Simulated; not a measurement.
## Unnamed-code run on Sr2MnGe2S6O (P-42_1m, 24 atoms in the cell): self-consistent single point

Level of theory: PBEsol+U, default PAW files made with PBE (plane waves; the unnamed code).

Input as run:

Unnamed-code input:
```yaml
crystal:
  lattice:
    - [9.516792, 0.000000, 0.000000]
    - [0.000000, 9.516792, 0.000000]
    - [0.000000, 0.000000, 6.197720]
  atoms:
    - { symbol: Sr, position_ang: [1.496040, 6.254436, 3.141624] }
    - { symbol: Sr, position_ang: [6.254436, 8.020752, 3.056096] }
    - { symbol: Sr, position_ang: [8.020752, 3.262356, 3.141624] }
    - { symbol: Sr, position_ang: [3.262356, 1.496040, 3.056096] }
    - { symbol: Mn, position_ang: [0.000000, 0.000000, 0.000000], spin: 4.0 }
    - { symbol: Mn, position_ang: [4.758396, 4.758396, 0.000000], spin: 4.0 }
    - { symbol: Ge, position_ang: [5.949898, 1.191502, 5.649842] }
    - { symbol: Ge, position_ang: [1.191502, 3.566894, 0.547878] }
    - { symbol: Ge, position_ang: [3.566894, 8.325290, 5.649842] }
    - { symbol: Ge, position_ang: [8.325290, 5.949898, 0.547878] }
    - { symbol: O, position_ang: [0.000000, 4.758396, 1.208555] }
    - { symbol: O, position_ang: [4.758396, 0.000000, 4.989165] }
    - { symbol: S, position_ang: [6.045066, 1.286670, 1.594673] }
    - { symbol: S, position_ang: [1.286670, 3.471726, 4.603047] }
    - { symbol: S, position_ang: [3.471726, 8.230122, 1.594673] }
    - { symbol: S, position_ang: [8.230122, 6.045066, 4.603047] }
    - { symbol: S, position_ang: [0.578621, 1.721588, 1.584757] }
    - { symbol: S, position_ang: [1.721588, 8.938171, 4.612963] }
    - { symbol: S, position_ang: [8.938171, 7.795204, 1.584757] }
    - { symbol: S, position_ang: [7.795204, 0.578621, 4.612963] }
    - { symbol: S, position_ang: [5.337017, 3.036808, 4.612963] }
    - { symbol: S, position_ang: [6.479984, 5.337017, 1.584757] }
    - { symbol: S, position_ang: [4.179775, 6.479984, 4.612963] }
    - { symbol: S, position_ang: [3.036808, 4.179775, 1.584757] }
basis:
  ecutwfc: 30.9 Ry
kpoints:
  mp_grid:
    grid: [2, 2, 3]
hamiltonian:
  xc: pbesol
  pseudopotentials:
    kind: paw
  hubbard:
    sites:
      - { species: Mn, l: d, u_eff: 3.9 }
magnetization:
  spin_polarized: true
scf:
  occupations:
    method: gaussian
    width: 0.02 Ry
output:
  forces: true
  eigenvalues: true
  stress: true
```

Output, abridged:

```
WARN dft: RAYON_NUM_THREADS=1 ignored (pool sized by the plan → 1); use --threads N
Sr: projections on atomic orbitals take those of the free atom [Ar 3d10] 4s2 4p6 5s2, of charge +0.00 (hamiltonian.pseudopotentials.projection_atoms) …
Mn: projections on atomic orbitals take those of the free atom [Ne] 3s2 3p6 3d5 4s2, of charge +0.00 (hamiltonian.pseudopotentials.projection_atoms) …
Ge: projections on atomic orbitals take those of the free atom [Ar] 3d10 4s2 4p2, of charge +0.00 (hamiltonian.pseudopotentials.projection_atoms) …
O: projections on atomic orbitals take those of the free atom [He] 2s2 2p4, of charge +0.00 (hamiltonian.pseudopotentials.projection_atoms) …
S: projections on atomic orbitals take those of the free atom [Ne] 3s2 3p4, of charge +0.00 (hamiltonian.pseudopotentials.projection_atoms) …
Pseudopotentials: kind: paw
Pseudopotential: Sr, paw, valence charge 10
Pseudopotential: Mn, paw, valence charge 15
Pseudopotential: Ge, paw, valence charge 14
Pseudopotential: O, paw, valence charge 6
Pseudopotential: S, paw, valence charge 6
Crystal: 24 atoms, lattice volume = 561.323 Å³
Basis set: ecut = 420.4159175005146 eV, 10973 PW (Γ), exchange–correlation on 128×128×90 points (8 copies of the dense FFT grid, shifted against one another)
Bands: 133, of which v1, the nominal top of the filled ones, is band 105 counted from 1 (104 counted from 0)
Symmetry: 8 space group operations
   [... lines left out ...]
PAW frozen core: Mn, regenerated for the run's functional, and the local potential with it
PAW frozen core: Ge, regenerated for the run's functional, and the local potential with it
PAW frozen core: O, regenerated for the run's functional, and the local potential with it
PAW frozen core: S, regenerated for the run's functional, and the local potential with it
Initial density: superposition of atomic densities (chi_scale 0.1, normalization cell, long waves kept (reshape's long-wave potential 0.07 eV rms))
Starting moments: Σ|m| = 8 μB on 2 of 24 sites
Initial wavefunctions: pseudopotential atomic-orbital guess
Eigensolver: davidson
Functional: x = pbesol(κ = 0.804, μ = 0.12345679012345678), c = pbesol(β = 0.046)
SCF iter   1: F=—  HF=-50503.013278 eV  |F-HF|=—  |Δ(HF+E_count)|=         —  Δρ=1.32e-1 (↑6.61e-2 ↓1.32e-1)  dr2=3.53e2  dr2_m=8.92e0  M=4.926 μB ∫|m|=5.156 μB  β_m=0.30  ethr=3.10e-3  ⟨swp⟩=10.1  Hψ=7911  notcnv=0
all-band conjugate gradients solve this SCF's bands
preconditioner: auto → Kerker (q_TF=auto, 2.316 Å⁻¹)
spin=Collinear: Kerker preconditioning applied to the charge; magnetization (m = ρ↑ − ρ↓) channel mixes plain (no charge-response kernel on spin).
SCF iter   2: F=—  HF=-50491.029713 eV  |F-HF|=—  |Δ(HF+E_count)|=    1.20e1  Δρ=5.00e-2 (↑3.14e-2 ↓5.00e-2)  dr2=3.39e1  dr2_m=1.82e0  M=10.000 μB ∫|m|=10.053 μB  β_m=1.00  ethr=3.10e-3  ⟨swp⟩=5.9  Hψ=4645  notcnv=0  defer=192
preconditioner: auto → Resta (q_TF=auto, 2.316 Å⁻¹)
   [... lines left out ...]
SCF iter  12: F=—  HF=-50483.243727 eV  |F-HF|=—  |Δ(HF+E_count)|=   4.61e-5  Δρ=1.02e-5 (↑1.02e-5 ↓7.42e-6)  dr2=2.94e-6  dr2_m=1.06e-7  M=10.000 μB ∫|m|=10.167 μB  β_m=0.91  ethr=1.13e-8  ⟨swp⟩=2.2  Hψ=2640  notcnv=0  defer=219
SCF iter  13: F=—  HF=-50483.243730 eV  |F-HF|=—  |Δ(HF+E_count)|=   3.48e-6  Δρ=5.11e-6 (↑5.11e-6 ↓3.38e-6)  dr2=4.41e-7  dr2_m=9.01e-9  M=10.000 μB ∫|m|=10.167 μB  β_m=0.86  ethr=1.40e-9  ⟨swp⟩=2.0  Hψ=2384  notcnv=0  defer=219
SCF iter  14: F=—  HF=-50483.243730 eV  |F-HF|=—  |Δ(HF+E_count)|=   1.30e-7  Δρ=3.73e-6 (↑3.73e-6 ↓1.74e-6)  dr2=1.28e-7  dr2_m=7.63e-9  M=10.000 μB ∫|m|=10.167 μB  β_m=0.78  ethr=4.76e-11  ⟨swp⟩=17.4  Hψ=10076  notcnv=0
SCF iter  15: F=-50483.243730 eV  HF=-50483.243730 eV  |F-HF|=7.23e-9  |Δ(HF+E_count)|=   7.74e-9  Δρ=5.13e-7 (↑5.13e-7 ↓4.75e-7)  dr2=1.03e-8  dr2_m=6.47e-11  M=10.000 μB ∫|m|=10.167 μB  ethr=4.76e-11  ⟨swp⟩=4.0  Hψ=4740  notcnv=0
SCF 1 converged in 15 iterations: F = -50483.243730 eV  dr2 = 1.03e-8
WARN: an SCF from antiferromagnetic starting moments (0.00, 0.00, 0.00, 0.00, -4.49, 4.49, 0.00, 0.00, 0.00, 0.00, 0.00, 0.00, 0.00, 0.00, 0.00, 0.00, 0.00, …
SCF converged after 15 iterations
Magnetization: 10.0000 μB (110.0000 up, 100.0000 down)
Absolute magnetization: 10.1653 μB (∫|ρ↑−ρ↓|, with the PAW one-centre terms)
Spin contamination: 0.0319 ħ² per cell (⟨S²⟩ above its minimum at these occupations)
Per-site moments (μB) at R_I (Å): [(0.005074932503236455, 1.1821581519497193), (0.00507493250323648, 1.1821581519497197), (0.005074932503236488, 1.18215815194972), (0.005074932503236502, 1.18215815194972), (4.277741200492191, 0.994298051147503), [...]
Free energy (F): -50483.243730 eV
Harris-Foulkes:  -50483.243730 eV  (|F-HF|=7.23e-9)
Internal energy: -50483.243730 eV  (E = F + TS)
E sigma→0 (E₀):  -50483.243730 eV
Fermi energy:    6.392363 eV
--- Per-component energies (eV) ---
  E_band       = -2010.478439
  E_kinetic    = 3655.753055
  E_local      = -23546.397149  (includes V_loc(G=0)·N_el)
  E_nonlocal   = 3454.920257
  E_hartree    = 9525.180235
  E_xc         = -2506.429426
  E_vxc        = -2424.124669  (∫ρ·V_xc dr)
  E_hubbard    = 1.260742  (on-site DFT+U / exact-exchange correction)
  E_vhub       = -17.999328  (the Hubbard potential's part of the band-sum identity)
  E_paw        = -28374.647242  (= ΣΔE_a)
  E_vpaw       = -2182.997055  (= ΣTr[D̂ρ^β])
  E_aug_tail   = 0.005915  (compensation charges beyond the density's cutoff)
  E_ewald      = -12698.252519
  E_core_change = 5.362403  (= ΣΔE_core)
   [... lines left out ...]
        0.311078       0.000000       0.000000
        0.000000       0.311078      -0.000000
        0.000000      -0.000000       0.705229
  P = ⅓ Tr σ = 0.4425 GPa (4.425 kbar)
  The stress holds the Pulay correction. Without it, at fixed plane waves, as pw.x and ABINIT print it: P = 0.3862 GPa
--- Band table (eV; the first three rows and the last of 12) ---
  k-point 0 ↑: bands = ["-75.4445", "-75.4445", "-44.3096", "-44.3096", "-44.3096", "-44.3096", "-44.3092", "-44.3092", "-28.3953", "-28.3939", "-28.3913", "-28.3913", "-19.2767", "-19.2767", "-19.1242", "-19.1242", "-19.0714", "-19.0714", [...]
  k-point 1 ↑: bands = ["-75.4445", "-75.4445", "-44.3096", "-44.3096", "-44.3096", "-44.3096", "-44.3092", "-44.3092", "-28.3953", "-28.3939", "-28.3913", "-28.3913", "-19.2767", "-19.2766", "-19.1242", "-19.1242", "-19.0714", "-19.0714", [...]
  k-point 2 ↑: bands = ["-75.4445", "-75.4445", "-44.3096", "-44.3096", "-44.3096", "-44.3096", "-44.3092", "-44.3092", "-28.3946", "-28.3946", "-28.3913", "-28.3913", "-19.2767", "-19.2767", "-19.1242", "-19.1242", "-19.0714", "-19.0714", [...]
  k-point 5 ↓: bands = ["-70.6367", "-70.6367", "-39.5940", "-39.5940", "-39.5774", "-39.5774", "-39.5774", "-39.5774", "-28.3908", "-28.3908", "-28.3876", "-28.3876", "-19.2727", "-19.2727", "-19.1205", "-19.1205", "-19.0664", "-19.0664", [...]
Occupation matrices written to occupation_matrices
```

The run converged in 15 iterations.

The starting cell comes from a database of published, mostly measured structures (it also holds non-ambient and calculated ones), without a prior relaxation at this level. Its lattice was rescaled by a random factor within 2.5 % of one. The magnetic order is the one reached from the typed start; others were not searched systematically. With U or open f shells several self-consistent states can exist. The program warned that, by what it read of turns of the moments, another magnetic order lies lower. The unnamed code's pressure includes its estimate of the finite-basis (Pulay) stress.

These are the values that this program gave, and no reference: magnets with a U can end in a higher state.

Cost on one core of a shared machine: roughly 90 s.
